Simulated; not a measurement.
A periodic model of amorphous Si24O51Al2:

```xyz
77
Lattice="11.1475 -0.0420 -0.3072 -0.0420 9.8838 0.1764 -0.3072 0.1764 10.3952" Properties=species:S:1:pos:R:3 pbc="T T T"
Si     8.2045     4.4707     3.2991
Si     4.9954     2.3851     6.5614
Si     2.3623     3.7932     6.4047
Si     0.8573     0.9211     4.4634
Si     2.0501     3.5266     3.2918
Si     6.2601     8.5351    10.2442
Si     5.2407     1.4764     9.5962
Si     3.4445     9.7655     5.9203
Si    -0.0995     0.1950     9.6190
Si     0.8338     6.2509     7.3900
Si     0.2538     1.8490     7.2047
Si     5.1232     7.3481     4.6791
Si     9.8751     6.5738     4.8185
Si    10.6943     4.5214     1.2394
Si     2.9641     7.9820     8.1935
Si     6.7460     3.9514     9.3539
Si     2.9315     9.6136     0.3204
Si     6.8994     2.1178     4.3716
Si     7.0928     9.1545     3.7344
Si     7.5756     6.6970     9.7368
Si     4.7315     8.3132     2.0972
Si     9.6516     2.7254     9.1977
Si     9.9163     8.6332     3.6955
Si    10.4248     6.8863     9.5930
O      9.3218     4.4365     2.1069
O      3.5962     9.3082     7.4728
O      6.6675     4.8095     2.8097
O      7.2420     0.5452     4.5670
O      3.8981     6.6727     8.2383
O      0.8650     4.2455     2.4453
O      2.0472     4.0675     4.8517
O      3.5091     3.8703     2.6503
O      1.6226     1.9458     3.4477
O      1.7834     2.4605     7.1202
O      1.9172     9.8725     5.3874
O      1.6279     7.6576     7.2716
O      3.3104     9.0764     1.8250
O      4.2355     8.6739     5.0433
O      8.2281     2.9663     3.9614
O     10.8577     5.9468     5.9434
O      4.0202     3.7755     6.6871
O      5.8996     9.3478     2.6203
O      0.2922     0.4488     8.0387
O      1.9152     5.0542     7.2698
O     10.6071     8.4896     9.7049
O     10.5404     7.1192     3.3764
O      9.4855     8.1436     5.2506
O      0.3016     6.1686     8.9118
O      8.9626     6.5699     8.9275
O      5.7224     2.2759     3.2712
O      4.1283     1.3821     5.6223
O      6.6893     7.8296     4.6014
O      5.2352     1.7283     7.9970
O      4.9711     6.0941     5.6502
O     10.4274     2.8400     7.7311
O      6.4465     7.5806     8.8788
O      5.2305     7.8347     0.6168
O      3.7641     1.0677    10.1322
O     10.6105     3.5053    -0.0496
O      9.8130     1.1613     9.6807
O      2.5492     8.5248     9.6809
O     -0.1062     1.6250     5.6204
O     10.8580     6.0419     0.6656
O      4.6024     7.0456     3.1269
O      7.4296     5.0581    -0.0952
O      1.4909     0.4065     0.1680
O      8.0875     3.1012     8.9710
O      7.8994     7.6573     0.5627
O      6.3024     0.2579     9.8630
O      6.3778     2.7391     5.8137
O      5.7613     2.9149    10.2275
O      6.0336     4.5842     8.0577
O     10.9791     9.8207     3.4486
O      8.6988     5.5121     4.4747
O      8.5218     9.0271     2.9518
Al     5.2301     3.8271     2.7569
Al     4.8022     5.5336     7.2849
```

Level of theory: PBE, scalar-relativistic without spin-orbit coupling (plane waves to 420 eV, PAW).

Preparation: random packing, a CHGNet melt and quench, and a DFT relaxation. O atoms were pushed apart under 1.9 Å during the dynamics, to hinder bonds among them. The hot cell started wider than the set density and was brought back towards it in steps. It is the lowest in DFT energy of 2 quenches. It is a model cell: composition and starting density were chosen by hand, and all elements were melted together. No dispersion term was used. Its density started from a set value of 2.24 and ended at 2.24 g/cm³. Cooling (nominally 400 K/ps over its main leg) ran many orders faster than in experiment, which tends to leave more defects and strain. One small periodic cell is one sample of the glass; other quenches scatter about these values. The volume was held where the preparation left it and the shape relaxed, at a PBE pressure of 1.1 GPa. Stress components on the final sampling reach 1.1 GPa.

Neighbours within Si-Si 2.60 Å, Si-O 1.90 Å, Si-Al 2.55 Å, O-O 1.58 Å, O-Al 2.24 Å, Al-Al 2.66 Å count as bonded. Two cations that share two anions don't count as bonded, nor two that share one unless they lie closer than Si-Si 2.38 Å, Si-Al 2.48 Å, Al-Al 2.59 Å.

Give the coordination numbers, mean bond lengths and angles.


```
Property                                                         Result
---------------------------------  ------------------------------------
Mean coordination of Si by anions                      4.00 (24 with 4)
Mean coordination of O                       2.02 (50 with 2, 1 with 3)
Mean coordination of Al by anions             3.50 (1 with 3, 1 with 4)
Mean Si-O bond                     1.636 Å (spread 0.021 Å, 96 counted)
Mean O-Al bond                      1.771 Å (spread 0.100 Å, 7 counted)
Bond angle at Si                               mean 109.4°, spread 5.0°
Bond angle at O                               mean 133.0°, spread 18.6°
Bond angle at Al                              mean 112.3°, spread 16.3°
```

Which atoms depart from the most common coordination of their element?

O41 has 3 (Si3 1.68 Å, Si2 1.70 Å, Al77 2.01 Å). Al has no most common coordination, as its two atoms differ: Al76 has 3 and Al77 has 4 (O72 1.74 Å, O54 1.74 Å, O29 1.74 Å, O41 2.01 Å).

List the pairs of like atoms that count as bonded by the rules above.

There are none by these rules.
